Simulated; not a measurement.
# GaN: Ga interstitial (started 1.95 Å from the nearest host atom), symmetric start

Consider a 16-atom supercell of GaN in the zinc blende structure (space group F-43m, No. 216; a = 4.498 Å) at its relaxed geometry.

One thing is altered: a neutral Ga interstitial (started 1.95 Å from the nearest host atom), symmetric start, atoms relaxed at fixed cell.

Level of theory: r2SCAN, no spin-orbit coupling, earlier PAW set. Γ-centred 5×5×5 mesh, Fermi–Dirac width 0.01 eV.

```tsv
quantity	base	changed	shift
final site of the added atom	–	4 N at 2.04 Å (tetrahedral)	–
```

Final structure:

```
CELL_PARAMETERS angstrom
      0.00000     4.49817     4.49817
      4.49817     0.00000     4.49817
      4.49817     4.49817     0.00000
ATOMIC_POSITIONS crystal
  N  0.38103 0.38103 0.38103
  N  0.38103 0.38103 0.85691
  N  0.38103 0.85691 0.38103
  N  0.37291 0.87570 0.87570
  N  0.85691 0.38103 0.38103
  N  0.87570 0.37291 0.87570
  N  0.87570 0.87570 0.37291
  N  0.87570 0.87570 0.87570
  Ga 0.00000 0.00000 0.00000
  Ga 0.98744 0.98744 0.51256
  Ga 0.98744 0.51256 0.98744
  Ga 0.98744 0.51256 0.51256
  Ga 0.51256 0.98744 0.98744
  Ga 0.51256 0.98744 0.51256
  Ga 0.51256 0.51256 0.98744
  Ga 0.50000 0.50000 0.50000
  Ga 0.25000 0.25000 0.25000
```

The cell is small, so the values are those of an ordered compound at a high defect concentration; dilute-limit values will differ. The defect started on the symmetric site and kept its symmetry, so it may sit on a saddle. Starting moments died away, wholly or in part, for Ga interstitial (started 1.95 Å from the nearest host atom); another magnetic solution may exist. The defect cell is spin-polarised and ends with 0.0 μB. This is not the structure that GaN has at room temperature and ambient pressure.
